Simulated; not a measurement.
Starting structure for Si on the (0001) surface of wurtzite GaN (2x2 Ga adatom at T4; a constructed slab, bottom: 3 H on 4 bottom sites), one in a cell of 36 Å², started at the site 'hollow Ga-Ga-Ga over Ga at depth 2.1 Å'.

Host crystal: wurtzite GaN, with a band gap (PBE, scalar-relativistic without spin-orbit coupling).

```
CELL_PARAMETERS angstrom
      6.43695     0.00000     0.00000
     -3.21848     5.57456     0.00000
      0.00000     0.00000    33.00000
ATOMIC_POSITIONS crystal
  N  0.33364 0.16636 0.32306
  N  0.83272 0.16636 0.32304
  N  0.33364 0.66728 0.32304
  N  0.83332 0.66668 0.32083
  Ga 0.16664 0.33336 0.34201
  Ga 0.67413 0.34820 0.34087
  Ga 0.15180 0.82587 0.34087
  Ga 0.67408 0.82592 0.34090
  N  0.16667 0.33333 0.40089
  N  0.66667 0.33333 0.40089
  N  0.16667 0.83333 0.40089
  N  0.66667 0.83333 0.40089
  Ga 0.33333 0.16667 0.42048
  Ga 0.83333 0.16667 0.42048
  Ga 0.33333 0.66667 0.42048
  Ga 0.83333 0.66667 0.42048
  N  0.33311 0.16689 0.48007
  N  0.83333 0.16602 0.48012
  N  0.33398 0.66667 0.48012
  N  0.83289 0.66711 0.48017
  Ga 0.16644 0.33356 0.49994
  Ga 0.66714 0.33362 0.49977
  Ga 0.16638 0.83286 0.49977
  Ga 0.66670 0.83330 0.50049
  N  0.16617 0.33383 0.55929
  N  0.66762 0.33374 0.55919
  N  0.16626 0.83238 0.55919
  N  0.66663 0.83337 0.56087
  Ga 0.33339 0.16661 0.57916
  Ga 0.83589 0.17194 0.57973
  Ga 0.32806 0.66411 0.57973
  Ga 0.83600 0.66400 0.57967
  N  0.33337 0.16663 0.63645
  N  0.83583 0.17164 0.64029
  N  0.32836 0.66417 0.64029
  N  0.83588 0.66412 0.64025
  Ga 0.16931 0.33069 0.66341
  Ga 0.66143 0.33071 0.66340
  Ga 0.16929 0.83857 0.66340
  Ga 0.66671 0.83329 0.64961
  H  0.33201 0.16799 0.29198
  H  0.83597 0.16796 0.29195
  H  0.33204 0.66403 0.29195
  Ga 0.33334 0.16666 0.71460
  Si 0.66667 0.83333 0.72187
```

These are PBE (plane waves to 420 eV, PAW) values and carry that method's errors.

Set-up: 45 atoms, 13.9 Å thick at the start with caps and adatoms under the adsorbate (thin: gaps and levels are the slab's own); mesh 4x4x1; 0.01 eV smearing; dipole correction on; 23 atoms held, the rest relaxed; held to the start's symmetry, so lower structures may exist; spin-polarised, no spin-orbit, no U, no dispersion correction. Held atoms (counted from 1): 1, 2, 3, 4, 5, 6, 7, 8, 9, 10, 11, 12, 13, 14, 15, 16, 17, 18, 19, 20, 41, 42, 43.

Q: Which atoms move most when this structure relaxes, how far, and what energy is gained?

A: the energy falls by 1.86 eV. The run ends with a moment of 0.0 μB a cell. At the end it is bonded to 3 Ga. In PBE this state lies 0.08 eV over the lowest of the starts that converged ('hollow Ga-Ga-Ga'). Moves over a fifth of the largest (Å, atoms counted from 1):

```tsv
atom	Δx	Δy	Δz
Si45	1.57	-0.91	0.10
Ga44	-0.26	0.15	0.50
Ga40	0.12	-0.07	0.49
Ga37	-0.03	0.02	-0.42
```

Path of the relaxation:

```
step  E − E_final (eV)
----  ----------------
1                1.861
4                0.874
6                0.873
9                0.732
12               0.370
15               0.056
17               0.005
20               0.000
```
